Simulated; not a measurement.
Consider the following.

```xyz
3
Lattice="0.0000 2.9239 2.9239 2.9239 0.0000 2.9239 2.9239 2.9239 0.0000" Properties=species:S:1:pos:R:3 pbc="T T T"
Si     0.0000     0.0000     0.0000
Mg     1.4620     1.4620     1.4620
Mg     4.3859     4.3859     4.3859
```

No spin polarisation.

All numbers come from DFT with r2SCAN, PAW potentials and a 500 eV plane-wave cutoff, spin-orbit coupling left out. Settings: 9×9×9 k-points, 0.05 eV Fermi–Dirac smearing.

Q: Estimate the hole mass (degenerate bands, along [100]).

A: 0.24, 0.34, 0.34 mₑ (at Γ).

Q: What is the computed smallest direct gap?

A: 2.46 eV.

Q: What is the computed width of the top valence band?

A: 3.34 eV.

Load acts through the strain it causes; cell and atoms are relaxed under it. Effective masses come from finite differences of ±0.01 Å⁻¹. No phonon test of stability was made. No other phases were tried under pressure. The cell was made from Mg₂Si (space group Fm-3m, No. 225) by this change: pressure 22.5 GPa. The zero or small gap of Mg2Si under pressure 22.5 GPa can change with the level of theory.
